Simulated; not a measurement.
Subject: the energy of the reaction as written. Reaction: 1/2 cell B → cell A. A negative value means that the right-hand side lies lower.

Cell A: a sheet of composition Na2Cl2, 4 atoms, hexagonal cell of 4.64 Å (18.6 Å²), symmetry P-3m1, 3.0 Å thick under 16 Å of vacuum, in-plane vectors relaxed; planes from bottom to top: NaCl × 2; a model cell; spin state with PBE: run without spin, k-point mesh 12×12×1.
```xyz
4
Lattice="4.6372 0.0000 0.0000 -2.3186 4.0159 0.0000 0.0000 0.0000 19.0500" Properties=species:S:1:pos:R:3 pbc="T T T"
Na     0.0000     2.6773     8.2245
Cl     2.3186     1.3386     8.0204
Na     2.3186     1.3386    10.8255
Cl     0.0000     2.6773    11.0296
```

Cell B: a slab of composition Na4Cl4, 8 atoms, hexagonal cell of 4.52 Å (17.7 Å²), symmetry P-3m1, 8.8 Å thick under 19 Å of vacuum, in-plane vectors held at the given values, so it may be strained; planes from bottom to top: NaCl × 4; a model cell; spin state with PBE: run without spin, k-point mesh 8×8×1.
```
CELL_PARAMETERS angstrom
      4.52000     0.00000     0.00000
     -2.26000     3.91443     0.00000
      0.00000     0.00000    27.64000
ATOMIC_POSITIONS crystal
  Cl 0.33333 0.66667 0.34009
  Na 0.66667 0.33333 0.34588
  Cl 0.66667 0.33333 0.44826
  Na 0.33333 0.66667 0.44577
  Cl 0.33333 0.66667 0.55170
  Na 0.66667 0.33333 0.55427
  Cl 0.66667 0.33333 0.65988
  Na 0.33333 0.66667 0.65415
```

Computed with an electronic-structure code (plane waves, PAW), the program's default PAW set, cutoff 420 eV, 500 eV for r2SCAN. The structures are at rest with PBE, within the held lattices; other levels are single points on them. HSE06 runs on coarser k-point meshes, mended by the PBE difference between the two meshes. Neutral cells; Fermi-Dirac smearing of at most 0.05 eV in the solids, energies taken to zero width. The lattices are those relaxed with PBE or held as stated, so at other levels the solids can be strained, which adds to the spread. A dispersion term (D3(BJ), or D4 for r2SCAN) was computed beside these levels and is taken off wherever the name lacks it. Nuclei at rest; no vibrational terms. The structures are the rest points that the relaxations reached, not proven lowest. No correction for cell size. The cells' k-point meshes differ in density, so the last digit is unsettled. Cell A has symmetry P-3m1 and got no random move, so less symmetric positions, which may lie lower, weren't tried. Cell B has symmetry P-3m1 and got no random move, so less symmetric positions, which may lie lower, weren't tried.

### Question
Estimate the value that r2SCAN returns for this input.

### Answer
0.14 eV, for 1/2 cell B → cell A.

### Question
What do the other levels give, and how wide is the spread?

### Answer
```json
[
 {"Method": "PBE", "value (eV)": "0.07", "less r2SCAN": "-0.07"},
 {"Method": "HSE06", "value (eV)": "0.09", "less r2SCAN": "-0.05"}
]
```

The levels span 0.07 eV, as much as the PBE value itself. All three put cell A higher, but they differ on by how much.

The program is a quantum-chemistry and plane-wave code.
